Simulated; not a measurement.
Step 3 of the relaxation of S interstitial in fcc Al, charge 0: positions (Å) and forces (eV/Å). Level of theory: PBE, PAW (plane waves to 420 eV). 4×4×4 shifted k-points, no spin polarisation. The relaxation began from host sites. No random moves were made, so the site's symmetry is held. Other starts of this defect can end lower.

```
109
Lattice="12.1259 0.0000 0.0000 0.0000 12.1259 0.0000 0.0000 0.0000 12.1259" Properties=species:S:1:pos:R:3:forces:R:3 pbc="T T T"
Al    -0.0076    -0.0076    -0.0435    0.0275    0.0275    0.0877
Al    -0.2271     2.2481     1.7939   -0.8656    0.8656   -0.8656
Al     2.2481    -0.2271     1.7939    0.8656   -0.8656   -0.8656
Al     2.0286     2.0286    -0.0435   -0.0275   -0.0275    0.0877
Al    -0.2271    -0.2271     4.2691   -0.8656   -0.8656    0.8656
Al    -0.0076     2.0286     6.1065    0.0275   -0.0275   -0.0877
Al     2.0286    -0.0076     6.1065   -0.0275    0.0275   -0.0877
Al     2.2481     2.2481     4.2691    0.8656    0.8656    0.8656
Al    -0.0095    -0.0095     8.1036   -0.0049   -0.0049   -0.0245
Al    -0.0095     2.0305    10.0852   -0.0049    0.0049    0.0245
Al     2.0305    -0.0095    10.0852    0.0049   -0.0049    0.0245
Al     2.0305     2.0305     8.1036    0.0049    0.0049   -0.0245
Al    -0.0139     4.1221    -0.0801    0.0176   -0.0128    0.0128
Al    -0.0095     6.0826     2.0115   -0.0049   -0.0245   -0.0049
Al     2.0286     4.0855     2.0133   -0.0275   -0.0877    0.0275
Al     2.0230     6.0678    -0.0079    0.0053   -0.0018    0.0193
Al    -0.0076     4.0855     4.0496    0.0275   -0.0877   -0.0275
Al    -0.0020     6.0678     6.0708   -0.0053   -0.0018   -0.0193
Al     2.0349     4.1221     6.1430   -0.0176   -0.0128   -0.0128
Al     2.0305     6.0826     4.0515    0.0049   -0.0245    0.0049
Al    -0.0020     4.0498     8.0888   -0.0053   -0.0193   -0.0018
Al    -0.0050     6.0784    10.0894   -0.0012    0.0185   -0.0185
Al     2.0230     4.0498    10.1000    0.0053   -0.0193    0.0018
Al     2.0260     6.0784     8.0994    0.0012    0.0185    0.0185
Al    -0.0020     8.0790    -0.0079   -0.0053    0.0018    0.0193
Al    -0.0076    10.0614     2.0133    0.0275    0.0877    0.0275
Al     2.0305     8.0642     2.0115    0.0049    0.0245   -0.0049
Al     2.0349    10.0248    -0.0801   -0.0176    0.0128    0.0128
Al    -0.0095     8.0642     4.0515   -0.0049    0.0245    0.0049
Al    -0.0139    10.0248     6.1430    0.0176    0.0128   -0.0128
Al     2.0230     8.0790     6.0708    0.0053    0.0018   -0.0193
Al     2.0286    10.0614     4.0496   -0.0275    0.0877   -0.0275
Al    -0.0050     8.0685     8.0994   -0.0012   -0.0185    0.0185
Al    -0.0020    10.0970    10.1000   -0.0053    0.0193    0.0018
Al     2.0260     8.0685    10.0894    0.0012   -0.0185   -0.0185
Al     2.0230    10.0970     8.0888    0.0053    0.0193   -0.0018
Al     4.1221    -0.0139    -0.0801   -0.0128    0.0176    0.0128
Al     4.0855     2.0286     2.0133   -0.0877   -0.0275    0.0275
Al     6.0826    -0.0095     2.0115   -0.0245   -0.0049   -0.0049
Al     6.0678     2.0230    -0.0079   -0.0018    0.0053    0.0193
Al     4.0855    -0.0076     4.0496   -0.0877    0.0275   -0.0275
Al     4.1221     2.0349     6.1430   -0.0128   -0.0176   -0.0128
Al     6.0678    -0.0020     6.0708   -0.0018   -0.0053   -0.0193
Al     6.0826     2.0305     4.0515   -0.0245    0.0049    0.0049
Al     4.0498    -0.0020     8.0888   -0.0193   -0.0053   -0.0018
Al     4.0498     2.0230    10.1000   -0.0193    0.0053    0.0018
Al     6.0784    -0.0050    10.0894    0.0185   -0.0012   -0.0185
Al     6.0784     2.0260     8.0994    0.0185    0.0012    0.0185
Al     4.0454     4.0454    -0.0035   -0.0209   -0.0209    0.0209
Al     4.0498     6.0678     2.0190   -0.0193   -0.0018   -0.0053
Al     6.0678     4.0498     2.0190   -0.0018   -0.0193   -0.0053
Al     6.0613     6.0613    -0.0016   -0.0035   -0.0035    0.0042
Al     4.1221     4.1221     4.0559   -0.0128   -0.0128   -0.0176
Al     4.0602     6.0830     6.0811   -0.0059    0.0031   -0.0059
Al     6.0830     4.0602     6.0811    0.0031   -0.0059   -0.0059
Al     6.0784     6.0784     4.0470    0.0185    0.0185    0.0012
Al     4.0602     4.0602     8.1040   -0.0059   -0.0059    0.0031
Al     4.0435     6.0613    10.1065   -0.0042   -0.0035    0.0035
Al     6.0613     4.0435    10.1065   -0.0035   -0.0042    0.0035
Al     6.0683     6.0683     8.0892   -0.0012   -0.0012   -0.0012
Al     4.0602     8.0639    -0.0182   -0.0059   -0.0031    0.0059
Al     4.1221    10.0248     2.0070   -0.0128    0.0128    0.0176
Al     6.0784     8.0685     2.0160    0.0185   -0.0185   -0.0012
Al     6.0830    10.0867    -0.0182    0.0031    0.0059    0.0059
Al     4.0498     8.0790     4.0440   -0.0193    0.0018    0.0053
Al     4.0454    10.1014     6.0664   -0.0209    0.0209   -0.0209
Al     6.0613     8.0855     6.0645   -0.0035    0.0035   -0.0042
Al     6.0678    10.0970     4.0440   -0.0018    0.0193    0.0053
Al     4.0435     8.0855     8.0823   -0.0042    0.0035   -0.0035
Al     4.0602    10.0867    10.0849   -0.0059    0.0059   -0.0031
Al     6.0683     8.0786    10.0996   -0.0012    0.0012    0.0012
Al     6.0613    10.1033     8.0823   -0.0035    0.0042   -0.0035
Al     8.0790    -0.0020    -0.0079    0.0018   -0.0053    0.0193
Al     8.0642     2.0305     2.0115    0.0245    0.0049   -0.0049
Al    10.0614    -0.0076     2.0133    0.0877    0.0275    0.0275
Al    10.0248     2.0349    -0.0801    0.0128   -0.0176    0.0128
Al     8.0642    -0.0095     4.0515    0.0245   -0.0049    0.0049
Al     8.0790     2.0230     6.0708    0.0018    0.0053   -0.0193
Al    10.0248    -0.0139     6.1430    0.0128    0.0176   -0.0128
Al    10.0614     2.0286     4.0496    0.0877   -0.0275   -0.0275
Al     8.0685    -0.0050     8.0994   -0.0185   -0.0012    0.0185
Al     8.0685     2.0260    10.0894   -0.0185    0.0012   -0.0185
Al    10.0970    -0.0020    10.1000    0.0193   -0.0053    0.0018
Al    10.0970     2.0230     8.0888    0.0193    0.0053   -0.0018
Al     8.0639     4.0602    -0.0182   -0.0031   -0.0059    0.0059
Al     8.0685     6.0784     2.0160   -0.0185    0.0185   -0.0012
Al    10.0248     4.1221     2.0070    0.0128   -0.0128    0.0176
Al    10.0867     6.0830    -0.0182    0.0059    0.0031    0.0059
Al     8.0790     4.0498     4.0440    0.0018   -0.0193    0.0053
Al     8.0855     6.0613     6.0645    0.0035   -0.0035   -0.0042
Al    10.1014     4.0454     6.0664    0.0209   -0.0209   -0.0209
Al    10.0970     6.0678     4.0440    0.0193   -0.0018    0.0053
Al     8.0855     4.0435     8.0823    0.0035   -0.0042   -0.0035
Al     8.0786     6.0683    10.0996    0.0012   -0.0012    0.0012
Al    10.0867     4.0602    10.0849    0.0059   -0.0059   -0.0031
Al    10.1033     6.0613     8.0823    0.0042   -0.0035   -0.0035
Al     8.0855     8.0855    -0.0016    0.0035    0.0035    0.0042
Al     8.0790    10.0970     2.0190    0.0018    0.0193   -0.0053
Al    10.0970     8.0790     2.0190    0.0193    0.0018   -0.0053
Al    10.1014    10.1014    -0.0035    0.0209    0.0209    0.0209
Al     8.0685     8.0685     4.0470   -0.0185   -0.0185    0.0012
Al     8.0639    10.0867     6.0811   -0.0031    0.0059   -0.0059
Al    10.0867     8.0639     6.0811    0.0059   -0.0031   -0.0059
Al    10.0248    10.0248     4.0559    0.0128    0.0128   -0.0176
Al     8.0786     8.0786     8.0892    0.0012    0.0012   -0.0012
Al     8.0855    10.1033    10.1065    0.0035    0.0042    0.0035
Al    10.1033     8.0855    10.1065    0.0042    0.0035    0.0035
Al    10.0867    10.0867     8.1040    0.0059    0.0059    0.0031
S      1.0105     1.0105     3.0315    0.0000    0.0000    0.0000
```

The cell's energy here lies 0.29 eV above the relaxed end, reached after 5 steps.
